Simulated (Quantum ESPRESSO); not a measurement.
Quantum ESPRESSO 7.5, DFT, PBE, plane waves, SSSP 1.1.2 efficiency PBE: Cu(100) slab of 5 layers, 1x1, atoms displaced (Cu5), unrelaxed, 5 atoms. Basis and mesh were picked for this test and aren't claimed converged.

```json
{
  "cell": "2.56, 2.56, 19.23 Å; 90, 90, 90°",
  "distance_to_the_nearest_atom": "2.47 to 2.56 Å",
  "task": "scf",
  "k mesh": "5×5×1",
  "ecutwfc": "45 Ry",
  "ecutrho": "360 Ry",
  "occupations": "smearing",
  "smearing": "mv",
  "degauss": "0.02 Ry",
  "conv_thr": "5e-09 Ry",
  "tprnfor": "true",
  "tstress": "false",
  "k-point pools (-nk)": "8",
  "diagonalization": "david (default)",
  "k-points computed": "13",
  "bands": "58",
  "electrons": "95",
  "G-vectors of the density": "97963",
  "FFT grid": "30×30×225"
}
```

One run each.

All on 8 ranks. Base settings, kept where nothing else is said: mixing_mode = plain (default), mixing_beta = 0.7 (default), mixing_ndim = 8 (default). The settings tried:
- mixing_ndim = 2
- the base settings
- mixing_mode = TF, mixing_beta = 0.1
- mixing_beta = 1
- mixing_beta = 0.4
- mixing_mode = local-TF, mixing_beta = 0.2
- mixing_beta = 0.2
- mixing_ndim = 16
- mixing_mode = local-TF
- mixing_ndim = 4
- mixing_mode = local-TF, mixing_beta = 0.1
- mixing_mode = local-TF, mixing_beta = 0.4
- mixing_beta = 0.1
- mixing_mode = TF, mixing_beta = 1
- mixing_mode = TF
- mixing_mode = TF, mixing_beta = 0.2
- mixing_mode = TF, mixing_beta = 0.4

### Question
Predict which of these converge in the fewest SCF iterations.

### Answer
Fewest SCF iterations, with those close behind: mixing_mode = local-TF (19); mixing_mode = local-TF, mixing_beta = 0.4 (20). Most among those that reach the base run's result: mixing_mode = TF, mixing_beta = 0.1 (63). No convergence: mixing_ndim = 2 (not converged after the 100 iterations allowed); mixing_ndim = 4 (not converged after the 100 iterations allowed).

| setting | SCF iterations | end |
|---|---|---|
| mixing_mode = local-TF | 19 | converged |
| mixing_mode = local-TF, mixing_beta = 0.4 | 20 | converged |
| mixing_beta = 0.1 | 24 | converged |
| mixing_beta = 0.2 | 26 | converged |
| mixing_mode = local-TF, mixing_beta = 0.2 | 26 | converged |
| the base settings | 28 | converged |
| mixing_beta = 0.4 | 28 | converged |
| mixing_mode = TF, mixing_beta = 1 | 33 | converged |
| mixing_mode = local-TF, mixing_beta = 0.1 | 34 | converged |
| mixing_mode = TF, mixing_beta = 0.4 | 35 | converged |
| mixing_mode = TF | 37 | converged |
| mixing_ndim = 16 | 40 | converged |
| mixing_beta = 1 | 41 | converged |
| mixing_mode = TF, mixing_beta = 0.2 | 45 | converged |
| mixing_mode = TF, mixing_beta = 0.1 | 63 | converged |
| mixing_ndim = 2 | 100 | not converged |
| mixing_ndim = 4 | 100 | not converged |
